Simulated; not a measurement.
Band offset of SrTiO3/SrHfO3 (001) on SrHfO3 by the potential line-up, from a (001) superlattice of 5 unit cells of SrTiO3 and 5 of SrHfO3 (both in the cubic perovskite type), in-plane lattice that of SrHfO3; the cell holds Sr10O30Ti5Hf5 (SrHfO3 held in this type, which need not be the stable form; untilted and non-polar, as the cell's symmetry holds it, where a distortion can lie lower). The bulk edges of SrTiO3 are likewise those of a tetragonal cell stretched in plane to SrHfO3 (a = 4.150 Å, c = 3.826 Å), not of unstrained SrTiO3. Offsets are the edge of SrHfO3 less that of SrTiO3.

Values marked by level come from PBE (plane waves to 420 eV, PAW); HSE06 (plane waves to 420 eV, PAW); HSE06 with spin-orbit coupling (plane waves to 420 eV, PAW). Geometries and values that name no level are of the first. Values not marked SOC have no spin–orbit coupling; the runs are not spin-polarised; PBE gaps are too small against experiment. Its k-point mesh 6×6×1, Fermi–Dirac width 0.01 eV. HSE06 ran on meshes of its own (4×4×1, 5×5×5); its edges and gaps are taken over the mesh and over extra points off it, mostly where PBE has its edges.

| quantity (eV) | SrTiO3 | SrHfO3 |
|---|---|---|
| valence edge over the bulk's mean potential (HSE06) | 4.091 | 4.007 |
| conduction edge over the same (HSE06) | 7.133 | 9.317 |

In the superlattice the mean electrostatic potential energy in SrHfO3 lies -0.173 eV against that in SrTiO3 (PBE).

### Question
Work out the offsets and the type of alignment.

### Answer
Valence: 4.007 − (4.091) + (-0.173) = -0.257 eV. Conduction: 9.317 − (7.133) + (-0.173) = +2.011 eV. The junction is type I (straddling).
